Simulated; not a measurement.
Response to strain in Sn

Consider Sn (space group I4_1/amd, No. 141; a = 5.949 Å, c = 3.214 Å; relaxed with 0.1 eV smearing). Axes: x, y, z lie along a, b, c of the conventional cell.

Strains are applied to the cell and any free atomic positions relax; under biaxial strain the out-of-plane vector relaxes too; under stress the whole cell relaxes.

Method: PBE, without spin-orbit coupling.

Notes on the quantities. pressure: mean of the normal stresses, compression positive; energy relative to the base: free energy F.

| case | pressure | energy relative to the base | shortest interatomic distance | space group |
|---|---|---|---|---|
| base | 0.0 GPa | 0 meV/atom | 3.081 Å | I4_1/amd (No. 141) |
| biaxial strain −4.86 %, plane normal [001], relaxed out of plane | 3.5 GPa | +44 meV/atom | 2.953 Å | I4_1/amd (No. 141) |
| biaxial strain −0.69 %, plane normal [001], relaxed out of plane | 0.5 GPa | +0.8 meV/atom | 3.062 Å | I4_1/amd (No. 141) |
| biaxial strain −0.45 %, plane normal [001], relaxed out of plane | 0.4 GPa | +0.3 meV/atom | 3.069 Å | I4_1/amd (No. 141) |
| biaxial strain +1.04 %, plane normal [001], relaxed out of plane | … | … | … | I4_1/amd (No. 141) |
| isotropic strain +1.24 % | -1.6 GPa | +5.5 meV/atom | 3.120 Å | I4_1/amd (No. 141) |
| uniaxial strain ε_yy = −0.50 % | 0.2 GPa | +0.1 meV/atom | 3.073 Å | Imma (No. 74) |
| uniaxial strain ε_zz = +2.94 % | -1.2 GPa | +5.6 meV/atom | 3.088 Å | I4_1/amd (No. 141) |
| tensor shear ε_xz = −0.96 % | 0.0 GPa | +0.6 meV/atom | 3.078 Å | C2/m (No. 12) |
| uniaxial stress, 2 GPa compression along z | – | +4.0 meV/atom | 3.093 Å | I4_1/amd (No. 141) |

### Question
Complete the table.

### Answer

- biaxial strain +1.04 %, plane normal [001], relaxed out of plane, pressure: -0.5 GPa
- biaxial strain +1.04 %, plane normal [001], relaxed out of plane, energy relative to the base: +1.8 meV/atom
- biaxial strain +1.04 %, plane normal [001], relaxed out of plane, shortest interatomic distance: 3.109 Å

A biaxial case was relaxed in a doubled cell and then solved in the primitive one. Stability under load was not tested beyond the relaxation.
